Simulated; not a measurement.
The reference is NaNbO$_{3}$ in the cubic perovskite structure (space group Pm-3m, No. 221; a = 3.948 Å; a model cell).

All numbers come from r2SCAN (PAW; 500 eV plane waves; no spin-orbit coupling).

For the base:

| Item | Result |
|---|---|
| Gap between the host's bands | 2.09 eV |
| Gap character | indirect, R → Γ |

It is then changed as follows: hole doping at 7.0×10^21 cm⁻³ (0.431 per cell), with a uniform compensating background at fixed cell and a 300 K Fermi–Dirac width.

Q: Estimate the effect on the Fermi level from band edge, gap between the host's bands and gap character.

A: The Fermi level relative to the doped band's edge (positive inside the band; to 0.05 eV) comes out as +0.20 eV; the gap between the host's bands grows by 0.227 eV to 2.31 eV; the gap character remains indirect, R → Γ.

Carriers are added with a uniform compensating background; total energy and stress of such cells depend on the potential's zero and are not compared; many-body gap narrowing is missing at this level. Whether these cells are dynamically stable was not tested. Many cubic perovskites are stable only at high temperature; tilts and polar distortions were not tested.
